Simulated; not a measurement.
Input:

```xyz
2
Lattice="4.0403 0.0000 0.0000 2.0202 3.4990 0.0000 2.0202 -1.1663 3.3364" Properties=species:S:1:pos:R:3 pbc="T T T"
Ge     0.0000     0.0000     0.0049
Ge     4.0403     0.0000     2.4974
```

No spin polarisation.

Method: DFT with PBE, PAW potentials and a 420 eV plane-wave cutoff, no spin-orbit coupling. Settings: 14×14×14 k-points, 0.05 eV Fermi–Dirac smearing.

### Question
Predict the band gap, pressure and space group.

### Answer
Band gap: zero
Pressure (mean of the normal stresses, compression positive): 0.8 GPa
Space group: R-3m (No. 166)

The cells carry an imposed strain or load. No phonon test of stability was made. The cell was made from Ge in the diamond structure (space group Fd-3m, No. 227) by this change: biaxial strain −0.83 %, plane normal [111], relaxed out of plane. The zero or small gap of Ge can change with the level of theory.
